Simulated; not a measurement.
# Na2Te: band gap against strain

Na2Te (antifluorite, Fm-3m, 31.705 Å³/atom and stress up to 0.01 GPa in the relaxed cell) under an equal strain ε in the (111) plane with the normal axis free, as in a coherent film. PBEsol in a plane-wave DFT program (PAW, default set), 420 eV, 8×8×8 Γ-centred mesh, Fermi-Dirac smearing 0.05 eV; ions are relaxed, or left where forces stay under 0.02 eV/Å, within the symmetry of each cell. Gaps are the smallest over the k-mesh and a band path, without spin-orbit coupling; in all rows the valence edge lies at Γ and the conduction edge at Γ.

Here s stands for strain and Eg for gap.

```
strain (%)  gap (eV)
----------  --------
-2.50              ?
-1.25          2.035
-0.83          2.031
-0.42          2.025
0.00           2.020
```

**Question.** Fit Eg against s with a straight line, and predict the withheld value at s = -2.50.

**Answer.** Means: s -0.62500, Eg 2.0278. About the means, the sum of products is -0.010605 and the sum of squares of s is 0.86530; the slope is their ratio. Least squares gives Eg = 2.0201 - 0.01226·s. Residuals (row less fit): -0.0004, 0.0007, -0.0002, -0.0001; standard error 0.0006 (degrees of freedom: 2). Over these rows the gap moves by -1.23 ± 0.07 eV per unit strain. At the withheld row, Eg = 2.0201 - 0.01226 × (-2.50) = 2.0507 eV. The calculation gives 2.039 eV, 0.0117 eV below the prediction (61.6 % of the range of Eg over all five rows, the withheld one included). The row lies outside the fitted rows, so this is an extrapolation. From the scatter of the fitted rows alone, a prediction at this place has a standard error of 0.0014 eV, so the miss is 8.4 times that.

A polynomial of degree 2 through the 6 other runs of the series gives 2.040 there, so most of the miss is curvature that the fit leaves out. The start is a measured cell from the literature; how it stands against other phases or cation orders wasn't checked. Spin-orbit coupling is left out, which can shift this property for Na2Te. Rows are the converged runs of the series near zero and its far end, less any whose ions stayed unrelaxed beside relaxed ones; series whose fitted rows scatter by over a few per cent of the range, as at a crossing or softening among them, aren't shown in this form. Most that stay on the fit to the last digits aren't either.
